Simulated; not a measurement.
Cell and atoms of liquid or glassy (it is in mid-quench) B60O90: The frame is taken from the quench, at a set temperature of 1595 K (mean kinetic temperature of the ramp that ends there 1629 K), run with the CHGNet potential and a short-range wall. O atoms were pushed apart under 1.9 Å during the dynamics, to hinder bonds among them. The volume is set by the preparation, not predicted. It is a model cell: composition and starting density were chosen by hand, and all elements were melted together. The stretch lasted under a few ps.

```
B2O3
1.0
   12.32358     0.00000     0.00000
    0.00000    12.32358     0.00000
    0.00000     0.00000    12.32358
B O
60 90
Direct
  0.17095   0.82745   0.24393
  0.86289   0.17909   0.45507
  0.37596   0.88568   0.60064
  0.08871   0.32229   0.92710
  0.79503   0.50977   0.42694
  0.63100   0.30094   0.78351
  0.65313   0.89857   0.22808
  0.23982   0.38231   0.82549
  0.41755   0.29865   0.13731
  0.72346   0.05611   0.55768
  0.05756   0.21223   0.47588
  0.44110   0.86259   0.96446
  0.74372   0.29322   0.11609
  0.91422   0.26926   0.00996
  0.09902   0.45874   0.33833
  0.02358   0.69149   0.98403
  0.64204   0.50862   0.53550
  0.48039   0.61213   0.73974
  0.18825   0.01365   0.18144
  0.92370   0.03172   0.08763
  0.91840   0.96694   0.76304
  0.09723   0.05916   0.61641
  0.35494   0.50120   0.12141
  0.11887   0.66920   0.32491
  0.54254   0.60690   0.09619
  0.48658   0.97791   0.44550
  0.19314   0.94486   0.51292
  0.95189   0.79253   0.67830
  0.79007   0.56385   0.21563
  0.44397   0.14174   0.00098
  0.30908   0.98216   0.34461
  0.45490   0.54046   0.58503
  0.90727   0.14925   0.84567
  0.69041   0.57043   0.72524
  0.86333   0.69703   0.06602
  0.19287   0.62400   0.07361
  0.91764   0.42666   0.59101
  0.12486   0.06211   0.00561
  0.97388   0.63307   0.79522
  0.08486   0.39111   0.69552
  0.12991   0.12382   0.83088
  0.82577   0.54586   0.85782
  0.26473   0.53599   0.34567
  0.70608   0.58387   0.03961
  0.42860   0.11919   0.79538
  0.42608   0.32371   0.78194
  0.85046   0.92312   0.59468
  0.58998   0.01206   0.97723
  0.93166   0.13770   0.23988
  0.40991   0.80367   0.79289
  0.60267   0.09666   0.72103
  0.58388   0.05152   0.30860
  0.30577   0.76424   0.09423
  0.75125   0.93570   0.05022
  0.92011   0.28693   0.72602
  0.59990   0.21996   0.21976
  0.53860   0.72606   0.27332
  0.72557   0.38538   0.94273
  0.42584   0.62636   0.40248
  0.07602   0.26538   0.30298
  0.87907   0.18742   0.94058
  0.53549   0.37343   0.78580
  0.57826   0.82703   0.27312
  0.23192   0.95426   0.41227
  0.70724   0.24914   0.19613
  0.45639   0.94736   0.54500
  0.39496   0.54232   0.67810
  0.86883   0.47010   0.49417
  0.42218   0.83300   0.68851
  0.12735   0.21371   0.38899
  0.16691   0.39484   0.91662
  0.66812   0.01969   0.24458
  0.50715   0.04840   0.76360
  0.01794   0.32481   0.77024
  0.20763   0.44699   0.34631
  0.59008   0.58236   0.00348
  0.54434   0.91119   0.94689
  0.18938   0.08539   0.09406
  0.13413   0.91657   0.18763
  0.46541   0.72612   0.35341
  0.88469   0.12851   0.34514
  0.02648   0.04182   0.03940
  0.27999   0.01235   0.23648
  0.87576   0.18610   0.74045
  0.25846   0.70323   0.02729
  0.87480   0.10900   0.16019
  0.18814   0.39176   0.71797
  0.53127   0.08799   0.01838
  0.37635   0.85999   0.88172
  0.26210   0.89866   0.58995
  0.38741   0.21841   0.07258
  0.34741   0.39352   0.81639
  0.94544   0.24281   0.49202
  0.68610   0.52367   0.43419
  0.58282   0.57583   0.73490
  0.09076   0.97469   0.55318
  0.39499   0.12372   0.90047
  0.70602   0.01137   0.99111
  0.77754   0.15449   0.51867
  0.87136   0.93356   0.05839
  0.44090   0.69090   0.80301
  0.37205   0.53544   0.35359
  0.44065   0.61898   0.50484
  0.95545   0.74354   0.02318
  0.27062   0.79169   0.19752
  0.72393   0.33220   0.83541
  0.98171   0.86797   0.75872
  0.63910   0.04988   0.62105
  0.06612   0.56604   0.30738
  0.21347   0.64791   0.38074
  0.42933   0.81124   0.07159
  0.17186   0.03387   0.90533
  0.12145   0.21915   0.87241
  0.09232   0.77410   0.29835
  0.54111   0.47603   0.56813
  0.41799   0.97573   0.35096
  0.24694   0.54931   0.12418
  0.09641   0.62126   0.04071
  0.86145   0.36084   0.66174
  0.44699   0.55710   0.12712
  0.34869   0.39084   0.15851
  0.02772   0.42556   0.60398
  0.67881   0.33992   0.03237
  0.03523   0.36646   0.29707
  0.03216   0.67951   0.87596
  0.90177   0.82475   0.58031
  0.84922   0.30312   0.08671
  0.09164   0.16835   0.58295
  0.77168   0.96253   0.52277
  0.81980   0.53669   0.31293
  0.56071   0.15718   0.29582
  0.97213   0.69332   0.69709
  0.61651   0.19992   0.76038
  0.71899   0.56731   0.60883
  0.02892   0.18749   0.22590
  0.74007   0.58862   0.81723
  0.92018   0.54007   0.80104
  0.78864   0.47537   0.94169
  0.01940   0.31712   0.00924
  0.87683   0.00080   0.66466
  0.72392   0.52146   0.14188
  0.57202   0.66775   0.17908
  0.51581   0.30770   0.18324
  0.72078   0.87548   0.13557
  0.94190   0.03882   0.84984
  0.41785   0.22667   0.73403
  0.10515   0.06306   0.72776
  0.84669   0.66191   0.17743
  0.79096   0.65797   0.99719
  0.58700   0.00619   0.41488
```

Method: PBE-D3(BJ), scalar-relativistic without spin-orbit coupling (plane waves to 420 eV, PAW). Sampling: the zone centre alone; Fermi-Dirac width 0.1 eV; no spin polarisation.

Question: What static pressure (without the ions' kinetic part) does the frame have on this sampling and cutoff?

Answer: 2.15 GPa

Question: Which atoms bear the largest forces, and how large is the r.m.s. force component?

Answer: O104 (13.76 eV/Å along [-0.71, 0.51, 0.48]), B16 (13.73 eV/Å along [0.75, -0.57, -0.32]), B13 (9.42 eV/Å along [0.19, 0.46, -0.87]), O65 (9.23 eV/Å along [-0.43, -0.48, 0.76]), O86 (7.39 eV/Å along [-0.24, -0.58, -0.77]), B49 (7.22 eV/Å along [0.24, 0.37, 0.90]), B53 (7.20 eV/Å along [0.70, 0.58, 0.42]), B41 (6.89 eV/Å along [0.14, -0.98, -0.16]). The r.m.s. component is 2.38 eV/Å.
